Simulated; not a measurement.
# A computed series for AgI: thickness series

The parent structure is AgI in the rock salt structure (space group Fm-3m, No. 225; a = 5.9847 Å; a cell from a computed database, its experimental status unchecked). Axes: x, y, z lie along the cube axes.

Free-standing slabs (2 atom(s) a layer) normal to the z axis with 15 Å of vacuum; in-plane cell held at bulk.

The values are results of PBEsol, PAW, 420 eV (without spin-orbit coupling), not measurements.

Notes on the quantities. excess energy per area of both faces: slab less bulk energy over the cell's area: twice a surface energy; layer's space group: with vacuum.

```tsv
variant	excess energy per area of both faces	layer's space group	smallest direct gap	band gap	thickness between the outermost nuclei
base	–	–	2.48 eV	0.38 eV	–
1 layer	–	P4/mmm (No. 123)	1.96 eV	0.31 eV	–
2 layers	0.27 J/m²	P4/nmm (No. 129)	2.14 eV	1.32 eV	3.36 Å
3 layers	0.35 J/m²	P4/mmm (No. 123)	(withheld)	0.41 eV	6.14 Å
4 layers	(withheld)	P4/nmm (No. 129)	2.04 eV	(withheld)	9.22 Å
5 layers	0.34 J/m²	P4/mmm (No. 123)	1.97 eV	0.41 eV	12.18 Å
6 layers	0.33 J/m²	P4/nmm (No. 129)	1.91 eV	(withheld)	15.19 Å
7 layers	0.33 J/m²	P4/mmm (No. 123)	1.90 eV	0.40 eV	18.17 Å
```

Fill in the withheld entries from the trend.


- 3 layers, smallest direct gap: 2.11 eV
- 4 layers, excess energy per area of both faces: 0.32 J/m²
- 4 layers, band gap: 0.72 eV
- 6 layers, band gap: 0.54 eV

Slab and bulk use different k-meshes, which limits the precision of the excess energy. Spin-orbit coupling, missing from the scalar runs, can matter with I. Stability against distortions was not tested. This is not the structure that AgI has at room temperature and ambient pressure.
